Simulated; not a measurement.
A calculation on Ta2O5 (Pbam, No. 55, 14 atoms in the cell; start mp-1104837) returned cohesive energy 7.85 eV/atom, band gap 2.17 eV.

Which level of theory produced these numbers?
A) r²SCAN
B) PBEsol
C) LDA
D) r²SCAN+rVV10

B, PBEsol

The others give: LDA 8.60 eV/atom, 2.13 eV; r²SCAN 7.37 eV/atom, 2.69 eV; r²SCAN+rVV10 7.52 eV/atom, 2.68 eV.

Unless a cell is named, each level is at its own relaxed cell (LDA 11.98, PBEsol 12.28, r²SCAN 12.31, r²SCAN+rVV10 12.22 Å³/atom).

Levels without +SOC have no spin–orbit coupling; where heavier elements are present it shifts gaps, mostly down, and can invert bands. Density-functional gaps are differences of (generalised) Kohn–Sham levels.

Caveats: the relaxation could not lower the start's symmetry, so the cell can be a saddle point above a distorted one (LDA, r²SCAN, r²SCAN+rVV10, PBEsol). The program's density-functional and Hartree–Fock values are scalar-relativistic unless marked +SOC, with PAW data made under PBE.

A start named mp-… is a Materials Project structure, which need not be a measured phase.
